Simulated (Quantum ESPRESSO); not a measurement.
Quantum ESPRESSO 7.5, DFT, PBE, plane waves, PseudoDojo 0.5 standard norm-conserving PBE (local tails restored to the Coulomb form): WSe2 sheet, 1x1, atoms displaced, 3 atoms. Basis and mesh were picked for this test and aren't claimed converged.

```
Item                                                     Result
----------------------------  ---------------------------------
cell                          3.28, 3.28, 17.34 Å; 90, 90, 120°
distance to the nearest atom                     2.44 to 2.53 Å
task                                                        scf
k mesh                                                    5×5×1
ecutwfc                                                   86 Ry
ecutrho                                                  344 Ry
occupations                                               fixed
conv_thr                                               3e-09 Ry
tprnfor                                                    true
tstress                                                   false
k-point pools (-nk)                                           8
diagonalization                                 david (default)
k-points computed                                            13
bands                                                        23
electrons                                                    46
G-vectors of the density                                 117625
FFT grid                                              40×40×200
```

Settings of this run: mixing_mode = TF, mixing_beta = 0.4, mixing_ndim = 8; 8 ranks.

```tsv
SCF iteration	band solver's avg # of iterations (first pass)	estimated scf accuracy (Ry)
1	2.0	0.07889010
2	1.0	0.05050435
3	2.0	0.01316343
4	3.8	0.00480894
5	2.0	0.00315738
6	4.8	0.00464520
7	1.1	0.00346282
8	2.9	0.00118922
9	5.5	0.00416708
10	4.2	0.00088905
11	7.7	0.00515123
12	2.2	0.00378034
13	6.1	0.00054667
14	4.9	0.00059711
…	…	…
20	2.2	0.00006188
21	5.7	0.00007680
22	2.3	0.00001896
23	5.7	0.00003195
24	4.2	0.00000127
25	5.5	0.00000107
26	4.8	0.00000043
27	4.2	0.00000007
…	…	…
32	2.0	0.00000002
33	1.8	0.00000002
34	5.5	0.00000006
35	7.8	0.00000016
36	6.2	8.5E-09
37	5.8	7.8E-09
38	1.4	6.8E-09
39	3.4	5.7E-10
```

It converged after 39 SCF iterations.

### Question
The cycle is slow. Which setting should be changed?

### Answer
One answer among several that fit: mixing_mode = plain (16 SCF iterations), all else kept. The other changes of this size gave: mixing_mode = local-TF (21); mixing_beta = 0.7 (28); mixing_beta = 1 (29); mixing_beta = 0.2 (58); mixing_beta = 0.1 (83). The first change moves the result by: energy equal as printed, forces (largest component) 0.27 meV/Å. Counts are of single runs.
